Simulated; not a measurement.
Formation energy of the bound charge states of Co on the Si site (Co_Si) in 4H silicon carbide (start: the Si(h) site; 96-site cell, 2×2×2 shifted sampling) against the Fermi level, C-rich (Δμ(Si) = -0.41 eV, Δμ(Co) = -0.80 eV, bounded by CoSi (P2_13); only phases computed here count, gases as isolated molecules at 0 K). All values below come from PBE, PAW (plane waves to 420 eV).

Cell and caveats: 96-site cell; 2×2×2 shifted k-points; host gap 2.23 eV; charged states image-corrected; no Hubbard U; not converged in cell size; flagged in the runs: a host whose relaxation on this sampling wasn't shown to rest.

```tsv
E_F − E_VBM (eV)	q = +1	q = 0	q = −1	q = −2
0.00	3.45	4.26	5.54	7.30
0.28	3.73	4.26	5.26	6.75
0.56	4.01	4.26	4.98	6.19
0.83	4.29	4.26	4.70	5.64
1.11	4.57	4.26	4.43	5.08
1.39	4.85	4.26	4.15	4.52
1.67	5.12	4.26	3.87	3.97
1.95	5.40	4.26	3.59	3.41
2.23	5.68	4.26	3.31	2.85
```

Crossings of the lowest lines: (+1/0) at 0.80 eV; (0/−1) at 1.28 eV; (−1/−2) at 1.77 eV.
